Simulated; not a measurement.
```yaml
crystal:
  lattice:
    - [3.49880, 0.00000, 0.00000]
    - [0.00000, 3.49880, 0.00000]
    - [0.00000, 0.00000, 27.78742]
  atoms:
    - { symbol: Ga, position: [0.00000, 0.00000, 0.00549] }
    - { symbol: N, position: [0.50000, 0.00000, 0.04234] }
    - { symbol: Ga, position: [0.50000, 0.50000, 0.07905] }
    - { symbol: N, position: [0.00000, 0.50000, 0.11588] }
    - { symbol: Ga, position: [0.00000, 0.00000, 0.15267] }
    - { symbol: N, position: [0.50000, 0.00000, 0.18948] }
    - { symbol: Ga, position: [0.50000, 0.50000, 0.22628] }
    - { symbol: N, position: [0.00000, 0.50000, 0.26307] }
    - { symbol: Ga, position: [0.00000, 0.00000, 0.29991] }
    - { symbol: N, position: [0.50000, 0.00000, 0.33661] }
    - { symbol: Ga, position: [0.50000, 0.50000, 0.37347] }
    - { symbol: N, position: [0.00000, 0.50000, 0.41003] }
    - { symbol: In, position: [0.00000, 0.00000, 0.45685] }
    - { symbol: N, position: [0.50000, 0.00000, 0.50331] }
    - { symbol: In, position: [0.50000, 0.50000, 0.54984] }
    - { symbol: N, position: [0.00000, 0.50000, 0.59637] }
    - { symbol: In, position: [0.00000, 0.00000, 0.64292] }
    - { symbol: N, position: [0.50000, 0.00000, 0.68948] }
    - { symbol: In, position: [0.50000, 0.50000, 0.73603] }
    - { symbol: N, position: [0.00000, 0.50000, 0.78258] }
    - { symbol: In, position: [0.00000, 0.00000, 0.82912] }
    - { symbol: N, position: [0.50000, 0.00000, 0.87564] }
    - { symbol: In, position: [0.50000, 0.50000, 0.92211] }
    - { symbol: N, position: [0.00000, 0.50000, 0.96893] }
```

Method: PBE (plane waves to 420 eV, PAW). Scalar-relativistic, without spin–orbit coupling; PBE gaps are too small against experiment. Its k-point mesh 9×9×1, Fermi–Dirac width 0.01 eV.

Question: This cell holds two materials in layers. Name them, and give its gap.

Answer: A (001) superlattice of 6 double layers of GaN and 6 of InN (both in the zinc blende type), in-plane lattice that of InN strained by -2 %; the cell holds Ga6N12In6 (GaN and InN held in this type, which need not be the stable form).
The strain of bulk GaN held on this lattice, in plane and along the normal is +8.78 %, then -10.05 % and the strain of bulk InN held on this lattice, in plane and along the normal is -2.00 %, then +2.49 %. The PBE gap of the superlattice over the mesh and listed points off it is 0.07 eV.
